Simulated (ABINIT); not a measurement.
## Worked example: self-consistent single point of MgMoP2O7 (C2, 11 atoms in the cell) in ABINIT

Computed with PBEsol, norm-conserving pseudopotentials (PseudoDojo nc-sr-04 PBEsol standard) (plane waves; ABINIT 10.0.3).

This input was run:

```
# MgMoP2O7, PseudoDojo nc-sr-04 PBEsol standard
pp_dirpath "./"
pseudos "Mg.upf, Mo.upf, P.upf, O.upf"
acell 5.5301780287 5.5301780287 4.6035696306 Angstrom
rprim
         0.6220215664   -0.7830001091    0.0000000000
         0.6220215664    0.7830001091   -0.0000000000
        -0.2421082094   -0.0000000000    0.9702492540
natom 11
ntypat 4
znucl 12 42 15 8
typat 1 2 3 3 4 4 4 4 4 4 4
xred
         0.2282700000    0.7717300000    0.0000000000
         0.8480500000    0.1519500000    0.0000000000
         0.3499100000    0.2479500000    0.5860500000
         0.7520500000    0.6500900000    0.4139500000
         0.6138700000    0.3861300000    0.5000000000
         0.4391700000    0.0744300000    0.7890500000
         0.9255700000    0.5608300000    0.2109500000
         0.1853800000    0.0931800000    0.2858800000
         0.9068200000    0.8146200000    0.7141200000
         0.2302200000    0.4399400000    0.7375000000
         0.5600600000    0.7697800000    0.2625000000
ecut 42
nsppol 2
spinat
      0 0 0
      0 0 2
      0 0 0
      0 0 0
      0 0 0
      0 0 0
      0 0 0
      0 0 0
      0 0 0
      0 0 0
      0 0 0
occopt 7
tsmear 0.00036749
nband 49
kptopt 1
ngkpt 3 3 3
nshiftk 1
shiftk 0 0 0
nstep 50
tolvrs 1.0e-11
prtwf 0
prtden 0
prtvol 1
enunit 2
```

Log, with long lists cut:

```
 Symmetries : space group C2 (#  5); Bravais mC (1-face-center monocl.)

 -outvars: echo values of preprocessed input variables --------
            acell      1.0450521940E+01  1.0450521940E+01  8.6994858355E+00 Bohr
             ecut      4.20000000E+01 Hartree
           enunit           2
              ixc     -116133
         kptrlatt        3    0    0      0    3    0      0    0    3
          kptrlen      2.60984575E+01
            natom          11
            nband          49
            ngfft          64      64      54
             nkpt          10
           nspden           2
           nsppol           2
            nstep          50
             nsym           2
           ntypat           4
           occopt           7
            rprim      6.2202156640E-01 -7.8300010910E-01  0.0000000000E+00
                       6.2202156640E-01  7.8300010910E-01 -0.0000000000E+00
                      -2.4210820940E-01 -0.0000000000E+00  9.7024925400E-01
          spgroup           5
           spinat      0.0000000000E+00  0.0000000000E+00  0.0000000000E+00
                       0.0000000000E+00  0.0000000000E+00  2.0000000000E+00
                       0.0000000000E+00  0.0000000000E+00  0.0000000000E+00
                       0.0000000000E+00  0.0000000000E+00  0.0000000000E+00
                       0.0000000000E+00  0.0000000000E+00  0.0000000000E+00
                       0.0000000000E+00  0.0000000000E+00  0.0000000000E+00
                       0.0000000000E+00  0.0000000000E+00  0.0000000000E+00
                       0.0000000000E+00  0.0000000000E+00  0.0000000000E+00
                       0.0000000000E+00  0.0000000000E+00  0.0000000000E+00
                       0.0000000000E+00  0.0000000000E+00  0.0000000000E+00
                       0.0000000000E+00  0.0000000000E+00  0.0000000000E+00
           tolvrs      1.00000000E-11
           tsmear      3.67490000E-04 Hartree
   [... lines left out ...]
            znucl       12.00000   42.00000   15.00000    8.00000

== DATASET  1 ==================================================================

 Real(R)+Recip(G) space primitive vectors, cartesian coordinates (Bohr,Bohr^-1):
 R(1)=  6.5004500 -8.1827598  0.0000000  G(1)=  0.0769178 -0.0611041  0.0191934
 R(2)=  6.5004500  8.1827598  0.0000000  G(2)=  0.0769178  0.0611041  0.0191934
 R(3)= -2.1062169  0.0000000  8.4406696  G(3)=  0.0000000  0.0000000  0.1184740
 Unit cell volume ucvol=  8.9794581E+02 bohr^3
 Angles (23,13,12)=  9.86614978E+01  9.86614978E+01  1.03072179E+02 degrees

 getcut: wavevector=  0.0000  0.0000  0.0000  ngfft=  64  64  54
         ecut(hartree)=     42.000   => boxcut(ratio)=   2.09926

12 -116133 1 -1 1510                          pspcod,pspxc,lmax,lloc,mmax
     nproj     2     2     0

12 -116133 2 -1 1640                          pspcod,pspxc,lmax,lloc,mmax
     nproj     2     2     2

12 -116133 2 -1 1298                          pspcod,pspxc,lmax,lloc,mmax
     nproj     2     2     2

12 -116133 2 -1 936                           pspcod,pspxc,lmax,lloc,mmax
     nproj     2     2     1

   6.33533521E+03                                ecore*ucvol(ha*bohr**3)

_setup2: Arith. and geom. avg. npw (full set) are   11674.037   11674.030
--- !BeginCycle
solver: {iscf: 7, nstep: 50, nline: 4, wfoptalg: 0, }
tolerances: {tolvrs: 1.00E-11, }
...

     iter   Etot(hartree)     deltaE(h) residm    vres2    magn
 ETOT  1  -258.11240600956    -2.58E+02 8.08E-02 7.00E+03 3.481
 ETOT  2  -257.64882607368     4.64E-01 1.49E-02 1.55E+04 3.852
 ETOT  3  -259.04936811618    -1.40E+00 9.52E-03 3.41E+02 4.000
 ETOT  4  -259.06201525397    -1.26E-02 4.88E-03 1.12E+02 4.000
 ETOT  5  -259.06527532227    -3.26E-03 3.36E-03 3.30E+01 4.000
 ETOT  6  -259.06748192728    -2.21E-03 4.69E-03 2.50E+00 4.000
   [... 14 lines left out ...]
 ETOT 21  -259.06765243839     8.30E-12 1.69E-04 2.29E-09 4.000
 ETOT 22  -259.06765243840    -9.15E-12 2.22E-04 6.77E-10 4.000
 ETOT 23  -259.06765243839     2.67E-12 1.23E-04 1.99E-10 4.000
 ETOT 24  -259.06765243839     2.27E-13 1.58E-04 3.47E-11 4.000
 ETOT 25  -259.06765243839     5.85E-12 8.56E-05 9.77E-12 4.000
 At SCF step   25       vres2   =  9.77E-12 < tolvrs=  1.00E-11 =>converged.

 Cartesian components of stress tensor (hartree/bohr^3)
  sigma(1 1)=  1.75938535E-04  sigma(3 2)=  0.00000000E+00
  sigma(2 2)=  2.60955562E-04  sigma(3 1)=  5.90781312E-05
  sigma(3 3)=  1.85179031E-04  sigma(2 1)=  0.00000000E+00

 Integrated electronic and magnetization densities in atomic spheres:
 Radius=ratsph(iatom), smearing ratsm=  0.0000. Diff(up-dn)=approximate z local magnetic moment.
 Atom    Radius    up_density   dn_density  Total(up+dn)  Diff(up-dn)
    1   2.00000     4.142222     4.141513      8.283736     0.000709
    2   2.00000     6.527337     4.010845     10.538182     2.516492
    3   2.00000     1.845655     1.826231      3.671886     0.019424
    4   2.00000     1.845655     1.826231      3.671886     0.019424
    5   2.00000     3.297663     3.271243      6.568906     0.026420
    6   2.00000     3.224193     3.203300      6.427493     0.020893
    7   2.00000     3.224193     3.203300      6.427493     0.020893
    8   2.00000     3.235440     3.213722      6.449162     0.021718
    9   2.00000     3.235440     3.213722      6.449162     0.021718
   10   2.00000     3.231878     3.203223      6.435102     0.028655
   11   2.00000     3.231878     3.203223      6.435102     0.028655
  Sum:             37.041555    34.316552     71.358107     2.725003
 Total magnetization (from the atomic spheres):             2.725003
 Total magnetization (exact up - dn):                       4.000000

 ----iterations are completed or convergence reached----

 reduced coordinates (array xred) for   11 atoms
       0.228270000000      0.771730000000      0.000000000000
       0.848050000000      0.151950000000      0.000000000000
       0.349910000000      0.247950000000      0.586050000000
       0.752050000000      0.650090000000      0.413950000000
       0.613870000000      0.386130000000      0.500000000000
       0.439170000000      0.074430000000      0.789050000000
       0.925570000000      0.560830000000      0.210950000000
       0.185380000000      0.093180000000      0.285880000000
   [... lines left out ...]
 Fermi (or HOMO) energy (hartree) =   0.25828   Average Vxc (hartree)=  -0.38278
 Fermi (or HOMO) energy (eV) =   7.02804   Average Vxc (eV)= -10.41608
   [... lines left out ...]
 -17.99155  -16.59645  -15.44250  -14.63423  -14.57700  -14.48044  -14.46873   -6.74478
  -4.69390   -3.15448   -2.53178   -2.26752   -2.11117   -1.69131   -1.18155   -0.60550
  -0.37865   -0.02905    0.22867    0.74378    1.04101    1.24908    1.34906    1.53899
   2.00993    2.33904    2.44841    2.45987    7.42161    7.78694    7.88692    8.00671
   8.80416    8.81807   11.16470   11.42854   11.81137   12.01614   12.69815   13.17867
  13.40116
 prteigrs : prtvol=0 or 1, do not print more k-points.

--- !EnergyTerms
comment             : Components of total free energy in Hartree
kinetic             :  1.40373758629251E+02
hartree             :  7.23628198034188E+01
xc                  : -5.14200367744616E+01
Ewald energy        : -1.69159389152319E+02
psp_core            :  7.05536477023145E+00
local_psp           : -2.31761935528390E+02
non_local_psp       : -2.65182341861196E+01
internal            : -2.59067652438389E+02
'-kT*entropy'       : -9.90214836806671E-19
total_energy        : -2.59067652438389E+02
total_energy_eV     : -7.04958933621006E+03
band_energy         : -3.15748731799386E+01
...

-Cartesian components of stress tensor (GPa)         [Pressure= -6.1007E+00 GPa]
- sigma(1 1)=  5.17628954E+00  sigma(3 2)=  0.00000000E+00
- sigma(2 2)=  7.67757641E+00  sigma(3 1)=  1.73813834E+00
- sigma(3 3)=  5.44815428E+00  sigma(2 1)=  0.00000000E+00

 Calculation completed.
```

The run converged in 25 iterations.

The starting cell comes from a database of computed structures (which also holds hypothetical and non-ambient phases and stackings), without a prior relaxation at this level. With one magnetic atom in the cell only a parallel order is possible. With a pressure of about -6 GPa the cell is away from its equilibrium volume at this level.

Cost on one core of a shared machine: roughly 20 min.
